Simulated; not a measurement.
A run: SnO with a change (2 GPa uniaxial compression along x); Kohn–Sham DFT with the r2SCAN+rVV10 functional, run with PAW and 500 eV plane waves, spin-orbit coupling left out.

Input:

Input:
```yaml
crystal:
  lattice:
    - [3.7933863871, 0, 0]
    - [0, 3.7933863871, 0]
    - [0, 0, 4.764311446]
  atoms:
    - { symbol: Sn, position: [0.5, 0, 0.2405878426] }
    - { symbol: Sn, position: [0, 0.5, 0.7594121574] }
    - { symbol: O, position: [0, 0, 0] }
    - { symbol: O, position: [0.5, 0.5, 0] }
basis: { ecutwfc: 500, ecutrho_ratio: 4, xc_grid: 4, fft_grid_basis: typed }
kpoints: { mp_grid: { grid: [9, 9, 7] } }
hamiltonian:
  xc: r2scan
  dispersion: rvv10
  pseudopotentials: { kind: paw }
scf: { occupations: { method: fermi_dirac, width: 0.05 } }
relax: { f_tol: 0.005, max_steps: 50, cell: { stress_tol: 0.01, sigma_target: [2, 0, 0, 0, 0, 0] } }
output: { forces: true, stress: true }
checkpoint: { write: state.ck, write_every: 1000 }
```

Output (explanatory and most iteration lines left out):

```
Relaxation: its limit of steps is 50 (relax.max_steps)
Pseudopotential: Sn, paw, valence charge 14
Pseudopotential: O, paw, valence charge 6
Crystal: 4 atoms, lattice volume = 68.557 Å³
Basis set: ecut = 500 eV, 1737 PW (Γ), exchange–correlation on 120×120×144 points (64 copies of the dense FFT grid, shifted against one another)
Bands: 24, of which v1, the nominal top of the filled ones, is band 20 counted from 1 (19 counted from 0)
Symmetry: 8 space group operations
k-points: 100 of 567
Functional: x = r2scan, c = r2scan + rvv10(b = 11.95, C = 0.0093); τ floored in thin density (d = 2e-4 eV/Å³)
SCF iter   1: F=—  HF=-13210.253586 eV  |F-HF|=—  |Δ(HF+E_count)|=         —  Δρ=7.26e-3  dr2=2.55e-2  dr2_τ=1.08e-1  ethr=1.77e-3  ⟨swp⟩=6.0  Hψ=11184  notcnv=0
SCF iter   2: F=—  HF=-13210.339603 eV  |F-HF|=—  |Δ(HF+E_count)|=   8.60e-2  Δρ=4.73e-3  dr2=1.03e-2  dr2_τ=3.53e-4  ethr=6.37e-5  ⟨swp⟩=2.0  Hψ=4681  notcnv=0
SCF 1 converged in 8 iterations: F = -13210.339878 eV  dr2 = 9.57e-9
relax step   1: F+E_penalty+E_count = -13210.33987824 eV  Δ(F+E_penalty+E_count) = +0.000e0 eV  max|allowed force component| = 1.561e-4 eV/Å  Δτ_max = 0.0000 Å  P = +0.001 GPa  Ω = 68.557 Å³  (8 SCF iters, dr2 threshold 1.00e-7 eV, accepted)
[... steps on the carried basis left out ...]
relax step  14: F+E_penalty+E_count = -13210.31095381 eV  Δ(F+E_penalty+E_count) = -6.317e-6 eV  max|allowed force component| = 9.004e-5 eV/Å  Δτ_max = 0.0000 Å  P = +0.667 GPa  Ω = 68.662 Å³  stress off target by 2.53e-3 GPa  SCF on the basis re-selected at this cell (its energy is not comparable with the rows above)  (7 SCF iters)
SCF converged after 7 iterations
Free energy (F): -13210.310954 eV
Internal energy: -13210.310431 eV  (E = F + TS)
E sigma→0 (E₀):  -13210.310693 eV
Entropy (-TS):   -0.000522 eV (-0.131 meV/atom)
Fermi energy:    10.352786 eV
--- Forces (eV/Å), atoms counted from 1 ---
  atom   1  Sn     0.00000000     0.00000000    -0.00004554
  atom   2  Sn     0.00000000    -0.00000000     0.00004554
  atom   3  O      0.00000000    -0.00000000    -0.00009004
  atom   4  O      0.00000000     0.00000000     0.00009004
--- Stress (GPa, compression-positive) ---
        1.998677      -0.000000       0.000000
       -0.000000       0.002526      -0.000000
        0.000000      -0.000000       0.001230
  P = ⅓ Tr σ = 0.6675 GPa (6.675 kbar)
--- Relaxed structure (12 steps of the walk, 11 accepted, 2 SCFs on fresh bases) ---
  cell:  # Å, volume = 68.6625 Å³
    - [3.5339844922054557, 3.302335499982708e-33, 1.1424263862781995e-32]
    - [3.302335499982708e-33, 4.009935155535205, 6.783175621586103e-33]
    - [1.4348268871683942e-32, 8.519343393030133e-33, 4.845265845684194]
  atoms:
    - { symbol: Sn, position: [0.49999999999999994, 0.0, 0.2377711105593571] }
    - { symbol: Sn, position: [1.761113857095116e-33, 0.49999999999999994, 0.7622288894406427] }
    - { symbol: O, position: [-5.140543531533052e-34, -1.0691058840368783e-50, -0.023543686893051047] }
    - { symbol: O, position: [0.49999999999999994, 0.49999999999999994, 0.023543686893051044] }
```

With this functional, the compressed SnO has an indirect gap of at most about 0.05 eV, no wider than the smearing: the valence-band maximum was read at a mesh point between Γ and X, and the band can peak slightly higher between mesh points. Semilocal functionals such as this one tend to underestimate gaps. Its conduction-band minimum is at S (½, ½, 0), a point that the Γ-centred 9×9×7 mesh misses and that was computed separately. sigma_target is in GPa, compression positive, in the order xx, yy, zz, yz, xz, xy. Relaxations keep the symmetry that start and load share; stability was not tested.
